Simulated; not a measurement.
ZrN with two functionals, uniaxial strain ε_xx = −5.89 %

Take ZrN in the rock salt structure (space group Fm-3m, No. 225; a = 4.596 Å; relaxed with 0.1 eV smearing) as the base. Axes: x, y, z lie along the cube axes.

(Cell as relaxed with PBE.)

Levels (PAW, earlier PAW set): PBE (420 eV, scalar-relativistic without spin-orbit coupling); PBEsol (420 eV, no spin-orbit coupling).

Each level relaxes its own structure.

```json
[
 {"base": "volume per atom", "PBE": "12.13 Å³", "PBEsol": "11.80 Å³"},
 {"base": "lattice parameter a", "PBE": "4.596 Å", "PBEsol": "4.553 Å"},
 {"base": "band gap", "PBE": "zero", "PBEsol": "zero"}
]
```

Now apply this change: uniaxial strain ε_xx = −5.89 %, all other strain components held at zero, atoms relaxed at fixed cell.

```csv
quantity,PBE,PBEsol
energy relative to the base (free energy F),+88 meV/atom,+94 meV/atom
"pressure (mean of the normal stresses, compression positive)",19.7 GPa,21.2 GPa
shortest interatomic distance,2.162 Å,2.142 Å
```

PBE's energy relative to the base lies 6.2 meV/atom below PBEsol's; PBE's pressure lies 1.5 GPa below PBEsol's; PBE's shortest interatomic distance lies 0.020 Å above PBEsol's (0.9 %). Neither level is exact; PBEsol is the comparison here, not a measurement.

Whether these cells are dynamically stable was not tested. All final runs are without spin polarisation. An odd electron count without spin: ZrN.
